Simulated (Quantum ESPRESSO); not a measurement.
# Input and output of a self-consistent single point for Y₂C (R-3m, 3 atoms in the cell) (Quantum ESPRESSO)

Level of theory: PBEsol, GBRV 1.5 ultrasoft (PBESOL) pseudopotentials (plane waves; Quantum ESPRESSO 7.5).

This input was run:

```fortran
&CONTROL
    calculation = 'scf'
    prefix = 'pwscf'
    outdir = './out'
    pseudo_dir = './'
    tprnfor = .true.
    tstress = .true.
/
&SYSTEM
    ibrav = 0
    nat = 3
    ntyp = 2
    ecutwfc = 40
    ecutrho = 320
    occupations = 'smearing'
    smearing = 'fd'
    degauss = 0.0036749
/
&ELECTRONS
    conv_thr = 1.0d-10
/
ATOMIC_SPECIES
C     12.0110  c_pbesol_v1.2.uspp.F.UPF
Y     88.9058  y_pbesol_v1.4.uspp.F.UPF
CELL_PARAMETERS {angstrom}
   1.8124150391     1.0463983107     5.9880000000
  -1.8124150391     1.0463983107     5.9880000000
   0.0000000000    -2.0927966215     5.9880000000
ATOMIC_POSITIONS {crystal}
C     0.0000000000    0.0000000000    0.0000000000
Y     0.2579300000    0.2579300000    0.2579300000
Y     0.7420700000    0.7420700000    0.7420700000
K_POINTS {automatic}
11 11 11  0 0 0
```

Log, with long lists cut:

```
     Message from routine setup:
     using ibrav=0 with symmetry is DISCOURAGED, use correct ibrav instead
     G-vector sticks info
     --------------------
     sticks:   dense  smooth     PW     G-vecs:    dense   smooth      PW
     Sum        2007    1003    321                44483    15723    2967

     bravais-lattice index     =            0
     lattice parameter (alat)  =      11.9869  a.u.
     unit-cell volume          =     459.8163 (a.u.)^3
     number of atoms/cell      =            3
     number of atomic types    =            2
     number of electrons       =        26.00
     number of Kohn-Sham states=           17
     kinetic-energy cutoff     =      40.0000  Ry
     charge density cutoff     =     320.0000  Ry
     scf convergence threshold =      1.0E-10
     mixing beta               =       0.7000
     number of iterations used =            8  plain     mixing
     Exchange-correlation= SLA  PW   PSX  PSC
                           (   1   4  10   8   0   0   0)

     crystal axes: (cart. coord. in units of alat)
               a(1) = (   0.285727   0.164964   0.944006 )
               a(2) = (  -0.285727   0.164964   0.944006 )
               a(3) = (   0.000000  -0.329929   0.944006 )

     reciprocal axes: (cart. coord. in units 2 pi/alat)
               b(1) = (  1.749925  1.010320  0.353105 )
               b(2) = ( -1.749925  1.010320  0.353105 )
               b(3) = (  0.000000 -2.020639  0.353105 )

     ./c_pbesol_v1.2.uspp.F.UPF
     Pseudo is Ultrasoft + core correction, Zval =  4.0
     Using radial grid of  721 points,  4 beta functions with:
     Q(r) pseudized with  8 coefficients,  rinner =    1.100   1.100   1.100

     ./y_pbesol_v1.4.uspp.F.UPF
     Pseudo is Ultrasoft + core correction, Zval = 11.0
     Using radial grid of  885 points,  6 beta functions with:
     Q(r) pseudized with  8 coefficients,  rinner =    1.200   1.200   1.200
                                                       1.200   1.200

     atomic species   valence    mass     pseudopotential
     C                 4.00    12.01100     C ( 1.00)
     Y                11.00    88.90580     Y ( 1.00)

     12 Sym. Ops., with inversion, found

   Cartesian axes

     site n.     atom                  positions (alat units)
         1        C      tau(   1) = (   0.0000000   0.0000000   0.0000000  )
         2        Y      tau(   2) = (   0.0000000  -0.0000000   0.7304623  )
         3        Y      tau(   3) = (   0.0000000  -0.0000000   2.1015554  )

     number of k points=   146  Fermi-Dirac smearing, width (Ry)=  0.0037

     Number of k-points >= 100: set verbosity='high' to print them.

     Dense  grid:    44483 G-vectors     FFT dimensions: (  72,  72,  72)

     Smooth grid:    15723 G-vectors     FFT dimensions: (  50,  50,  50)

     Initial potential from superposition of free atoms

     starting charge      25.9917, renormalised to      26.0000

     Self-consistent Calculation

     iteration #  1     ecut=    40.00 Ry     beta= 0.70
     Davidson diagonalization with overlap
     ethr =  1.00E-02,  avg # of iterations =  2.0

     total energy              =    -195.98722790 Ry
     estimated scf accuracy    <       1.44156014 Ry

     iteration #  2     ecut=    40.00 Ry     beta= 0.70
     Davidson diagonalization with overlap
     ethr =  5.54E-03,  avg # of iterations =  3.9

     total energy              =    -195.65276556 Ry
     estimated scf accuracy    <       8.96350390 Ry

     iteration #  3     ecut=    40.00 Ry     beta= 0.70
     Davidson diagonalization with overlap
     ethr =  5.54E-03,  avg # of iterations =  4.1

     total energy              =    -196.83889726 Ry
     estimated scf accuracy    <       0.10839194 Ry

   [... 9 blocks of this kind left out ...]

     iteration # 13     ecut=    40.00 Ry     beta= 0.70
     Davidson diagonalization with overlap
     ethr =  8.54E-11,  avg # of iterations =  2.4

     total energy              =    -196.85785829 Ry
     estimated scf accuracy    <          3.6E-09 Ry

     iteration # 14     ecut=    40.00 Ry     beta= 0.70
     Davidson diagonalization with overlap
     ethr =  1.37E-11,  avg # of iterations =  4.0

     End of self-consistent calculation

     Number of k-points >= 100: set verbosity='high' to print the bands.

     the Fermi energy is     9.7473 ev

!    total energy              =    -196.85785829 Ry
     estimated scf accuracy    <          5.2E-11 Ry
     smearing contrib. (-TS)   =      -0.00188154 Ry
     internal energy E=F+TS    =    -196.85597676 Ry

     The total energy is F=E-TS. E is the sum of the following terms:
     one-electron contribution =     -44.81307863 Ry
     hartree contribution      =      31.36847054 Ry
     xc contribution           =     -57.94265219 Ry
     ewald contribution        =    -125.46871648 Ry

     convergence has been achieved in  14 iterations

     Forces acting on atoms (cartesian axes, Ry/au):

     atom    1 type  1   force =    -0.00000000    0.00000000    0.00000000
     atom    2 type  2   force =     0.00000000    0.00000000    0.02111435
     atom    3 type  2   force =     0.00000000    0.00000000   -0.02111435

     Total force =     0.029860     Total SCF correction =     0.000041

          total   stress  (Ry/bohr**3)                   (kbar)     P=      -29.80
  -0.00025011   0.00000000  -0.00000000          -36.79        0.00       -0.00
   0.00000000  -0.00025011  -0.00000000            0.00      -36.79       -0.00
   0.00000000  -0.00000000  -0.00010756            0.00       -0.00      -15.82

   JOB DONE.
```

The run converged in 14 iterations.

The starting cell comes from a database of published, mostly measured structures (it also holds non-ambient and calculated ones), without a prior relaxation at this level.

Cost on one core of a shared machine: roughly 5 min.
